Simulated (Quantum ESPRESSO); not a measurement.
Troubleshooting Quantum ESPRESSO: a failed run on a sheet of W2C (3 atoms in the cell). The aim is a zone-centre phonon calculation with DFT, PBE, plane waves, PseudoDojo stringent norm-conserving (PBE) pseudopotentials.

The self-consistent step had converged with these keywords: prefix = W2C; ecutwfc = 85 Ry; occupations = smearing; smearing = fermi-dirac; degauss = 0.0073499 Ry; potentials = {C: C.upf, W: W.upf}; K_POINTS = automatic 8 8 1 0 0 0; conv_thr = 1e-09 Ry; mixing_beta = 0.3. The next shown step is ph.x.

Input as run:

```fortran
phonons at the zone centre
&inputph
    prefix = 'W2C'
    outdir = './tmp'
    tr2_ph = 1.0d-14
    fildyn = 'dyn.G'
    niter_ph = 3
/
0.0 0.0 0.0
```

Output, abridged:

```
     Representation #   1 mode #   1

     Self-consistent Calculation

      iter #   1   av.it.:   6.7
      thresh= 1.000E-02 alpha_mix =  0.700 |ddv_scf|^2 =  6.846E-08

      iter #   2   av.it.:  17.0
      thresh= 2.617E-05 alpha_mix =  0.700 |ddv_scf|^2 =  1.564E-06

      iter #   3   av.it.:  12.1
      thresh= 1.251E-04 alpha_mix =  0.700 |ddv_scf|^2 =  3.917E-07
     End of self-consistent calculation

     No convergence has been achieved
   JOB DONE.
STOP 1
```

Question: What caused this, and what should be changed?

Answer: The fault is an iteration limit that is too low. The loop is cut before its threshold is met, so whatever is printed at the end is not self-consistent. To fix it, raise the limit, or leave it to the default. The run ended unconverged in one of its stages.

On the sound input: the starting cell was generated: these elements placed on a structure prototype, without a prior relaxation; it need not be a known phase or ordering of this composition. Its atoms were displaced at random. Spin polarisation is off. Forces in this geometry exceed 1 eV/Å.
